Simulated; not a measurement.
The complex Ti on the Al site + N vacancy in wurtzite AlN (the Al site; N 1.90 Å away) and its isolated parts, with the Fermi level 2.00 eV above the valence-band maximum, each in its stable bound charge state.

All values below come from PBE, PAW (plane waves to 420 eV). Cell and caveats: 96-site cell; 2×2×2 shifted k-points; host gap 4.03 eV; charged states image-corrected; no Hubbard U; not converged in cell size; flagged in the runs: for some of the defects a host whose relaxation on this sampling wasn't shown to rest.

```json
[
 {"defect": "Ti on the Al site", "charge": "+1", "E_f, elements as references (eV)": "0.49"},
 {"defect": "N vacancy (broken-bond start) [the N site; a neighbour pushed 0.95 Å away from the vacancy]", "charge": "+1", "E_f, elements as references (eV)": "4.48"},
 {"defect": "Ti on the Al site + N vacancy [started at the Al site; N 1.90 Å away]", "charge": "+1", "E_f, elements as references (eV)": "5.21"}
]
```

Binding energy, the parts less the complex: 0.49 + 4.48 − (5.21) = -0.24 eV, not bound. The charge changes by −1 on pairing, so the value moves with the Fermi level.
